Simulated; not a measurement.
wurtzite ZnO, (11-20) cell, on its own PBE lattice.

```
CELL_PARAMETERS angstrom
      5.68024     0.00000     0.00000
      0.00000     5.29381     0.00000
      0.00000     0.00000     3.27949
ATOMIC_POSITIONS crystal
  Zn 0.00000 0.99846 0.00000
  O  0.00000 0.37754 0.00000
  Zn 0.66667 0.49846 0.00000
  O  0.66666 0.87754 0.00000
  Zn 0.50000 0.99846 0.50000
  O  0.50000 0.37754 0.50000
  Zn 0.16667 0.49846 0.50000
  O  0.16666 0.87754 0.50000
```

Methods: PBE (plane waves to 420 eV, PAW); r2SCAN (plane waves to 500 eV, PAW); PBE with spin-orbit coupling (plane waves to 420 eV, PAW); HSE06 (plane waves to 420 eV, PAW); HSE06 with spin-orbit coupling (plane waves to 420 eV, PAW). Geometries and values that name no level are of the first. Values not marked SOC have no spin–orbit coupling; PBE gaps are too small against experiment. Its k-point mesh 6×6×9, Fermi–Dirac width 0.01 eV. HSE06 ran on meshes of its own (4×4×6, 3×3×5); its edges and gaps are taken over the mesh and over extra points off it, mostly where PBE has its edges.

All levels ran on one geometry.

| level | mesh | gap (eV) | valence edge over the mean potential (eV) | conduction edge (eV) |
|---|---|---|---|---|
| PBE | 6×6×9 | 0.74 | 3.07 | 3.81 |
| r2SCAN | 6×6×9 | 1.17 | 2.70 | 3.87 |
| HSE06 | 4×4×6 | ___ | ___ | ___ |
| PBE+SOC | 6×6×9 | 0.73 | 3.09 | 3.81 |
| HSE06+SOC | 3×3×5 | ___ | ___ | ___ |

Complete the blanks.


- HSE06, gap (eV): 2.43
- HSE06, valence edge over the mean potential (eV): 1.81
- HSE06, conduction edge (eV): 4.24
- HSE06+SOC, gap (eV): 2.42
- HSE06+SOC, valence edge over the mean potential (eV): 1.82
- HSE06+SOC, conduction edge (eV): 4.24
